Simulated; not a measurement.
## Zr3N4, response to strain

The reference is Zr$_{3}$N$_{4}$ (space group I-43d, No. 220; a = 6.7826 Å). Axes: x, y, z lie along the cube axes.

Strains are applied to the cell and any free atomic positions relax; under biaxial strain the out-of-plane vector relaxes too; under stress the whole cell relaxes.

Level of theory: PBE, PAW, 420 eV (without spin-orbit coupling).

```tsv
variant	electron mass	band gap	volume per atom
base	–	0.70 eV	11.14 Å³
biaxial strain −4.66 %, plane normal [001], relaxed out of plane	…	0.59 eV	10.48 Å³
biaxial strain +2.61 %, plane normal [001], relaxed out of plane	…	0.61 eV	11.56 Å³
uniaxial strain ε_xx = +0.78 %	…	…	11.23 Å³
uniaxial stress, 0.5 GPa compression along x	–	0.69 eV	11.13 Å³
```

### Question
What belongs in the blanks?

### Answer

- biaxial strain −4.66 %, plane normal [001], relaxed out of plane, electron mass: 0.36 mₑ out of plane, 0.34 mₑ in plane (at Γ)
- biaxial strain +2.61 %, plane normal [001], relaxed out of plane, electron mass: 0.40 mₑ (at Γ)
- uniaxial strain ε_xx = +0.78 %, electron mass: 0.35 mₑ along x, 0.42 mₑ across (at Γ)
- uniaxial strain ε_xx = +0.78 %, band gap: 0.66 eV

Masses are band curvatures over ±0.01 Å⁻¹ around the edge. Gaps are read on the SCF mesh and a high-symmetry path. Stability under load was not tested beyond the relaxation.
